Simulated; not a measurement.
Start from AlN in the zinc blende structure (space group F-43m, No. 216; a = 4.3777 Å).

Computed with an electronic-structure code, PBEsol, PAW, cutoff 420 eV, no spin-orbit coupling.

Base values:

| Item | Value |
|---|---|
| Fundamental gap (indirect, valence top near Γ to X) | 3.19 eV |
| Smallest direct gap | 4.06 eV |
| Electron mass | 0.52 mₑ along k, 0.32 mₑ across (at X) |

Perturbation: every lattice vector is shortened by 3.00 %; the atoms relax in the strained cell.

Question: What does the calculation give for the smallest direct gap after the change?

Answer: The smallest direct gap goes up by 0.82 eV (4.06 eV → 4.88 eV).

Question: Estimate the effect on the electron mass.

Answer: The electron mass changes from 0.52 mₑ along k, 0.32 mₑ across (at X) to 0.51 mₑ along k, 0.31 mₑ across (at X).

Question: Predict the mean deformation potential ΔEg/Δln V of the fundamental (indirect) gap over this change.

Answer: The mean deformation potential ΔEg/Δln V of the indirect gap is -0.4 eV (3.19 eV → 3.23 eV).

Masses are band curvatures over ±0.01 Å⁻¹ around the edge. Along k means along the line from Γ to the band edge. Stability against distortions was not tested. This is not the structure that AlN has at room temperature and ambient pressure.
